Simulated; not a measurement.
Consider ZrO2 (space group P4_2/nmc, No. 137; a = 3.621 Å, c = 5.283 Å). Axes: x, y, z lie along a, b, c of the conventional cell.

The values are results of PBE (PAW; 420 eV plane waves; spin-orbit coupling left out), not measurements.

Now apply this change: the cell is compressed by 3.16 % along x with no lateral relaxation; the atoms relax in the strained cell.

Task: Predict the stress tensor and what it implies for the stiffness.

Result: Stress of the strained cell less that of the base (GPa, compression positive):
```
  11.73    0.00    0.00
   0.00    7.13    0.00
   0.00    0.00    2.08
```

Then −Δσ_ii/ε with ε = -0.0316 gives secant stiffness values (nonlinear terms included at this strain): C11 ≈ 371 GPa, C12 ≈ 226 GPa and C13 ≈ 66 GPa.

As a check, the harmonic strain energy −½ V₀ Δσ:ε is 13 meV/atom; the computed energy rise is 13 meV/atom.

Stability against distortions was not tested. This is not the structure that ZrO2 has at room temperature and ambient pressure.
